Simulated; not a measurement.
Defect: Cl vacancy in CaCl2 (P4_2/mnm), charge state +1. Computed with PBE, PAW (plane waves to 420 eV).

Settings: 72 host sites, the relaxed PBE lattice, the Γ point alone, smearing 0.01 eV, spin-restricted, no image-charge correction. No zero-point or tunnelling terms. The charge state is imposed; whether it is stable for some Fermi level was not computed. Forms of the defect that were not tried may lie lower.

Image 6 of the converged band (one Cl atom jumps into the vacancy from a nearby Cl site), 0.46 eV above the start, with the true forces in eV/Å:

```xyz
71
Lattice="12.907 0.000 0.000 0.000 12.907 0.000 0.000 0.000 12.600" Properties=species:S:1:pos:R:3:forces:R:3 pbc="T T T"
Ca     2.961     2.959     2.022   -0.0250   -0.0239   -0.0273
Ca     3.066     3.063     6.538   -0.0136   -0.0141    0.0233
Ca     3.250     3.247    10.497    0.0576    0.0557    0.0819
Ca     3.264     9.757     2.103    0.0049   -0.0061    0.0017
Ca     3.212     9.646     6.296   -0.0060    0.0065    0.0058
Ca     3.222     9.643    10.506   -0.0035    0.0016    0.0038
Ca     9.761     3.261     2.103   -0.0068    0.0044    0.0034
Ca     9.648     3.210     6.297    0.0046   -0.0046    0.0057
Ca     9.644     3.221    10.507    0.0022   -0.0054    0.0018
Ca     9.688     9.686     2.075    0.0167    0.0183    0.0008
Ca     9.714     9.710     6.334    0.0166    0.0186    0.0128
Ca     9.645     9.641    10.496   -0.0094   -0.0070   -0.0041
Ca    -0.056    -0.057    -0.029    0.0087    0.0084   -0.0017
Ca    -0.027    -0.030     4.220    0.0084    0.0106    0.0024
Ca    -0.078    -0.079     8.419    0.0072    0.0097    0.0092
Ca     0.014     6.467     0.017    0.0031    0.0037    0.0034
Ca    -0.003     6.469     4.204   -0.0032    0.0111    0.0094
Ca     0.012     6.432     8.409   -0.0075   -0.0082    0.0027
Ca     6.469     0.011     0.016    0.0023    0.0022    0.0054
Ca     6.471    -0.005     4.204    0.0080   -0.0010    0.0095
Ca     6.435     0.008     8.408   -0.0088   -0.0077    0.0036
Ca     6.478     6.477     0.090   -0.0037   -0.0041   -0.0324
Ca     6.642     6.640     4.162    0.0349    0.0352    0.0464
Ca     6.429     6.426     8.405    0.0157    0.0145    0.0048
Cl     4.636     4.645     0.922   -0.0846   -0.0852   -0.4056
Cl     4.455     4.458     8.392   -0.0023   -0.0021    0.0049
Cl     4.470    11.003    -0.049    0.0086   -0.0084    0.0133
Cl     4.465    11.002     4.264    0.0066   -0.0098   -0.0058
Cl     4.498    10.919     8.395    0.0076    0.0067    0.0000
Cl    10.997     4.477    -0.049   -0.0094    0.0075    0.0127
Cl    10.996     4.472     4.265   -0.0110    0.0049   -0.0056
Cl    10.913     4.504     8.396    0.0078    0.0081   -0.0012
Cl    10.922    10.933    -0.013   -0.0095   -0.0113   -0.0085
Cl    10.948    10.955     4.185    0.0031    0.0029    0.0126
Cl    10.903    10.916     8.436    0.0256    0.0235    0.0065
Cl     1.932     1.922    -0.166   -0.0282   -0.0290    0.0072
Cl     1.997     1.987     4.321    0.0009    0.0017    0.0043
Cl     1.890     1.882     8.561    0.0298    0.0290    0.0680
Cl     2.003     8.400     0.061   -0.0028    0.0006   -0.0020
Cl     1.996     8.397     4.149   -0.0086   -0.0033    0.0084
Cl     1.969     8.380     8.397    0.0063    0.0080   -0.0007
Cl     8.410     1.991     0.061    0.0014   -0.0006   -0.0026
Cl     8.407     1.986     4.149   -0.0029   -0.0083    0.0097
Cl     8.389     1.960     8.397    0.0069    0.0051    0.0003
Cl     8.424     8.408    -0.017    0.0051    0.0067    0.0139
Cl     8.501     8.486     4.252    0.0245    0.0243   -0.0068
Cl     8.382     8.369     8.375   -0.0054   -0.0041   -0.0050
Cl     5.095     1.212     2.138   -0.0040    0.0178    0.0161
Cl     5.209     1.388     6.276   -0.0029    0.0020    0.0073
Cl     5.232     1.372    10.534    0.0049   -0.0044   -0.0047
Cl     5.414     7.996     2.159   -0.0519   -0.0852    0.0194
Cl     5.084     7.548     6.220    0.0004    0.0137    0.0127
Cl     5.100     7.579    10.548    0.0130    0.0213   -0.0180
Cl    11.745     1.325     2.101    0.0052   -0.0026    0.0017
Cl    11.634     1.255     6.315    0.0072    0.0060    0.0055
Cl    11.586     1.231    10.496   -0.0091   -0.0021    0.0061
Cl    11.646     7.722     2.105   -0.0009   -0.0055    0.0029
Cl    11.670     7.722     6.321    0.0035    0.0006   -0.0015
Cl    11.662     7.713    10.496    0.0000   -0.0058    0.0118
Cl     1.205     5.085     2.140    0.0206   -0.0056    0.0146
Cl     1.388     5.204     6.275    0.0007   -0.0049    0.0084
Cl     1.371     5.224    10.535   -0.0073    0.0056   -0.0050
Cl     1.319    11.733     2.101   -0.0026    0.0051    0.0002
Cl     1.247    11.624     6.315    0.0085    0.0049    0.0059
Cl     1.222    11.575    10.496   -0.0010   -0.0089    0.0058
Cl     7.989     5.402     2.160   -0.0850   -0.0521    0.0178
Cl     7.544     5.076     6.220    0.0134   -0.0003    0.0110
Cl     7.571     5.088    10.549    0.0210    0.0147   -0.0175
Cl     7.714    11.634     2.106   -0.0048   -0.0021    0.0002
Cl     7.715    11.657     6.320    0.0017    0.0035   -0.0018
Cl     7.704    11.649    10.496   -0.0036   -0.0007    0.0109
```
